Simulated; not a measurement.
A periodic cell of SiC (zinc blende, 3C) whose third vector is tilted, so that it holds one planar fault; atoms relaxed along the normal.

```xyz
16
Lattice="3.0970 0.0000 0.0000 0.0000 3.0970 0.0000 1.2904 0.0000 17.5194" Properties=species:S:1:pos:R:3 pbc="T T T"
Si     0.0000     0.0000    16.9676
C      0.0000     1.5485     0.6129
Si     1.5485     1.5485     1.7247
C      1.5485     0.0000     2.8225
Si     0.0000     0.0000     3.8993
C      0.0000     1.5485     4.9801
Si     1.5485     1.5485     6.0580
C      1.5485     0.0000     7.1378
Si     0.0000     0.0000     8.2166
C      0.0000     1.5485     9.2963
Si     1.5485     1.5485    10.3753
C      1.5485     0.0000    11.4550
Si     0.0000     0.0000    12.5339
C      0.0000     1.5485    13.6125
Si     1.5485     1.5485    14.6883
C      1.5485     0.0000    15.7746
```

k-points: Γ-centred 8×8×2 mesh; occupations: Fermi-Dirac, 0.050 eV; spin polarisation not allowed. Spin-orbit coupling is left out.

Question: By how much is the crystal slipped, and what fault energy does PBE run with an electronic-structure code give against the unslipped cell?

Answer: On the {100} plane the upper crystal moved by 5/12 of 1/2<110>, a shift of (1.29, 0.00) Å; the fault energy is 6450 mJ/m² at the held height of the stack.
